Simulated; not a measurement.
# Si3N4: response to strain

The reference is Si₃N₄ (space group P6_3/m, No. 176; a = 7.664 Å, c = 2.927 Å). Axes: x lies along a and z along c of the hexagonal cell.

Strains are applied to the cell and any free atomic positions relax; under biaxial strain the out-of-plane vector relaxes too; under stress the whole cell relaxes.

All numbers come from PBE, without spin-orbit coupling.

Notes on the quantities. pressure: mean of the normal stresses, compression positive.

```tsv
case	pressure	smallest direct gap	band gap	volume per atom	width of the top valence band
base	0.0 kbar	4.45 eV	4.25 eV	10.63 Å³	1.31 eV
biaxial strain +0.77 %, plane normal [001], relaxed out of plane	-27.2 kbar	4.51 eV	4.38 eV	10.76 Å³	1.28 eV
biaxial strain +1.59 %, plane normal [001], relaxed out of plane	___	4.45 eV	___	___	___
uniaxial strain ε_yy = +2.43 %	-52.9 kbar	4.47 eV	4.35 eV	10.89 Å³	–
uniaxial stress, 8 GPa tension along z	–	4.21 eV	3.88 eV	10.75 Å³	1.27 eV
```

Task: Some entries are withheld; estimate them.

Result: 
- biaxial strain +1.59 %, plane normal [001], relaxed out of plane, pressure: -55.0 kbar
- biaxial strain +1.59 %, plane normal [001], relaxed out of plane, band gap: 4.29 eV
- biaxial strain +1.59 %, plane normal [001], relaxed out of plane, volume per atom: 10.91 Å³
- biaxial strain +1.59 %, plane normal [001], relaxed out of plane, width of the top valence band: 1.25 eV

Beyond what the load breaks, stability against distortions was not tested.
